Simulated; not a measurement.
Al on the 1x1 (100) surface of rock-salt ZrN (cut with top plane N + Zr), one in a 2x1 cell, started at the site 'bridge N-Zr (span 2.3 Å)'

Host crystal: rock-salt ZrN, a metal or without a clear band gap (PBE).

The numbers are results of PBE (plane waves to 420 eV, PAW), not measurements.

Slab: 17 atoms, 7.0 Å thick at the start under the adsorbate (thin: gaps and levels are the slab's own); k 5x10x1, smearing 0.1 eV, dipole-corrected; 8 atoms held, the rest relaxed; no symmetry held; no spin, no spin-orbit, no U, no dispersion correction. At the end it is bonded to N + 4 Zr. In PBE it is, or lies within 0.03 eV of, the lowest of the starts that converged.

```
Property                                                                                                                                         Result
--------------------------------------------------------------------------------------  ---------------------------------------------------------------
adsorption energy against an atom of fcc Al                                                                                                     263 meV
work function of the top face                                                                                                                   4.20 eV
change of the work function                                                                                                                     2.00 eV
change of the step from the bottom to the top vacuum level, against the clean slab                                                              1.96 eV
energy released by relaxation                                                                                                                   1.24 eV
height of the binding atom over the mean of the host atoms within 0.3 Å of the top one                                                          1.962 Å
nearest host atoms of the binding atom                                                                          N at 2.01 Å, Zr at 3.03 Å, Zr at 3.04 Å
largest move of a host atom                                                                                                                      0.13 Å
note                                                                                    in the relaxation the adsorbate left its starting site by 1.2 Å
cost                                                                                                                       very roughly 14 core-minutes
```

A negative adsorption energy means that the adsorbate is more stable on the surface than in its reference.
